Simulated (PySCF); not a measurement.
PySCF 2.14.0, WB97X/def2-svp: W(S)(Cl)(OH)3 ([OH][W]([OH])([OH])(=[S])[Cl]), 9 atoms. The geometry is a generated start, not checked to be a minimum at this level.

```yaml
task: energy
method: wb97x
basis: def2-svp
mol.max_memory: 7000 MB
mf.init_guess: minao (default)
mf.DIIS: CDIIS (default)
mf.diis_space: 8 (default)
mf.conv_tol: 1e-09 (default)
mf.grids.level: 3 (default)
effective_core_potentials: those of the basis set, past Kr
basis functions (reference run): 125
grid points (reference run): 133744
```

```xyz
9

W      0.1740    -0.1136     0.0381
S      1.3293    -1.1396    -1.5197
Cl     1.3857    -0.3915     1.9761
O     -1.3270     0.5850    -0.8216
H     -1.8257     0.8563    -1.5989
O     -0.8524    -1.4740     0.6878
H     -1.2934    -2.2161     1.1215
O      0.9500     1.5412    -0.0020
H      1.4595     2.3524     0.1186
```

The reference run uses exact four-centre integrals. Each setting ran once; only counts and results are compared.

Settings tried, all else as in the reference:
- density fitting, auxbasis = autoaux
- COSX exchange (sgx_fit, pjs) with fitted J, mf.with_df.grids_level_i = 1, mf.with_df.grids_level_f = 1
- density fitting, auxbasis = def2-universal-jfit
- density fitting of J alone, exact K
- COSX exchange (sgx_fit, pjs) with fitted J, mf.with_df.grids_level_i = 1, mf.with_df.grids_level_f = 3
- COSX exchange (sgx_fit, pjs) with fitted J, mf.with_df.grids_level_i = 1, mf.with_df.grids_level_f = 2 (default)
- density fitting
- COSX exchange (sgx_fit, pjs) with fitted J, mf.with_df.grids_level_i = 1, mf.with_df.grids_level_f = 4

### Question
Which of these stay within 1.0 meV/atom in energy of the reference run?

### Answer
Within it: density fitting, auxbasis = autoaux; density fitting; COSX exchange (sgx_fit, pjs) with fitted J, mf.with_df.grids_level_i = 1, mf.with_df.grids_level_f = 1; COSX exchange (sgx_fit, pjs) with fitted J, mf.with_df.grids_level_i = 1, mf.with_df.grids_level_f = 2 (default); COSX exchange (sgx_fit, pjs) with fitted J, mf.with_df.grids_level_i = 1, mf.with_df.grids_level_f = 4; density fitting of J alone, exact K; COSX exchange (sgx_fit, pjs) with fitted J, mf.with_df.grids_level_i = 1, mf.with_df.grids_level_f = 3. Outside: density fitting, auxbasis = def2-universal-jfit.

```csv
setting,energy against the reference
"density fitting, auxbasis = autoaux",+0.0063 meV/atom
density fitting,−0.091 meV/atom
"COSX exchange (sgx_fit, pjs) with fitted J, mf.with_df.grids_level_i = 1, mf.with_df.grids_level_f = 1",−0.13 meV/atom
"COSX exchange (sgx_fit, pjs) with fitted J, mf.with_df.grids_level_i = 1, mf.with_df.grids_level_f = 2 (default)",−0.24 meV/atom
"COSX exchange (sgx_fit, pjs) with fitted J, mf.with_df.grids_level_i = 1, mf.with_df.grids_level_f = 4",−0.25 meV/atom
"density fitting of J alone, exact K",−0.26 meV/atom
"COSX exchange (sgx_fit, pjs) with fitted J, mf.with_df.grids_level_i = 1, mf.with_df.grids_level_f = 3",−0.27 meV/atom
"density fitting, auxbasis = def2-universal-jfit",+2100 meV/atom
```

Total energies are compared; such shifts often cancel in part in energy differences. sgx_fit (COSX, pjs=True) fits J as well, so its difference is the sum of the grid's shift in exchange and the fit's in Coulomb. def2-universal-jfit is made for Coulomb alone and misses functions that exchange needs. No test of the SCF solution's stability was run. Also tried and not ranked: density fitting, auxbasis = def2-universal-jkfit (same energy as a listed run). The tolerance is a choice made for this comparison.
